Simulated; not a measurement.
We look at the formation energy of MgTe (zinc blende, F-43m) from the elements. Reaction: Te (P3₁21) + Mg (hcp) → MgTe (zinc blende). A negative value means that the right-hand side lies lower. The value is per atom of the solid.

MgTe (zinc blende, F-43m), 2 atoms in the cell, k-point mesh 10×10×10 on the run's own vectors.
Space group F-43m (No. 216); a = b = c = 6.412 Å, α = β = γ = 90.00°

| atom | site | symmetry | x | y | z |
|---|---|---|---|---|---|
| Mg | 4a | -43m | 0.0000 | 0.0000 | 0.0000 |
| Te | 4c | -43m | 0.2500 | 0.2500 | 0.2500 |
(The calculation used a cell of 2 atoms; values per cell refer to that cell.)

Te (P3₁21), 3 atoms in the cell, k-point mesh 12×12×6 on the run's own vectors. Conventional cell: a = 4.3171 Å, b = 4.3171 Å, c = 5.9673 Å, α = 90.00°, β = 90.00°, γ = 120.00°.

Mg (hcp, P6₃/mmc), 2 atoms in the cell, k-point mesh 24×24×12 on the run's own vectors. Conventional cell: a = b = 3.1367 Å, c = 5.1006 Å, α = β = 90.00°, γ = 120.00°.

All numbers come from an electronic-structure code, plane waves with PAW, its PAW set soft_1, cutoff 420 eV. The structures are at rest with PBE+D3(BJ); other levels are single points on them. HSE06 runs on coarser k-point meshes, mended by the PBE difference between the two meshes. Some cells are metallic or hold partly filled levels, where a hybrid on a coarse mesh is less sure. Neutral cells; Fermi-Dirac smearing of at most 0.10 eV in the solids, energies taken to zero width. The lattices are those relaxed with PBE+D3(BJ), so at other levels the solids can be strained, which adds to the spread. A dispersion term (D3(BJ), or D4 for r2SCAN) was computed beside these levels and is taken off wherever the name lacks it. Space groups of crystals are read within 0.01 Å. Static lattices, no vibrational contributions. The runs are scalar-relativistic, without spin-orbit coupling.

Estimate the value that PBE returns for this input.

-0.89 eV/atom, for Te (P3₁21) + Mg (hcp) → MgTe (zinc blende).

How does the value move with the functional?


```tsv
Level	value (eV/atom)	less PBE
HSE06	-1.07	-0.18
```

The levels shown span 0.18 eV/atom, from HSE06 (-1.07) to PBE (-0.89).
